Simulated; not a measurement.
A stack in vacuum: HfS2 (√13×√13) on GaSe (√12×√12), twisted by 163.9° (HfS2 octahedral (1T); with Se of the lower layer towards S of the upper; layers strained to one cell).

The numbers are results of PBE+D3(BJ) (plane waves to 420 eV, PAW), not measurements. Scalar-relativistic, without spin–orbit coupling; PBE gaps are too small against experiment. Its k-point mesh 3×3×1, Fermi–Dirac width 0.01 eV. A dipole correction is on.

**Question.** Predict its spacing, binding, gap and band alignment.

**Answer.** gap between facing atomic planes: 3.24 Å
step of the vacuum level across the stack (top less bottom): +0.10 eV
in-plane strain of HfS2 against the same sheet relaxed alone: +0.1 %
interaction energy of the frozen layers: -17.8 meV/Å²
interaction energy without the D3 term at this geometry: +3.3 meV/Å²
PBE gap over the mesh and listed points off it: 0.68 eV
valence and conduction edges under the vacuum level of the lower face: 5.71 and 5.03 eV
valence and conduction offsets, upper less lower, from the shift of the potential inside the sheets: -0.42 and -1.23 eV
pair of offsets from the separate layers' vacuum levels: -0.53 and -1.33 eV
alignment of the rigid sheets, which mixing between the layers can blur: type II (staggered)
